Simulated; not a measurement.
The parent structure is ZrN in the rock salt structure (space group Fm-3m, No. 225; a = 4.5531 Å; relaxed with 0.1 eV smearing). Axes: x, y, z lie along the cube axes.

All numbers come from PBEsol, spin-orbit coupling left out, earlier PAW set.

Before the change:

Shortest interatomic distance: 2.277 Å

The change: the cell is compressed by 5.89 % along x with no lateral relaxation, atoms relaxed at fixed cell.

Estimate the effect on the stress.

The stress (xx, yy, zz, yz, xz, xy; compression positive) comes out as (48.8, 7.5, 7.5, 0.0, 0.0, 0.0) GPa.

What happens to the energy relative to the base?

The energy increases by 94 meV/atom.

The cells carry an imposed strain or load. No phonon test of stability was made. The final runs are not spin-polarised. An odd electron count without spin: ZrN.
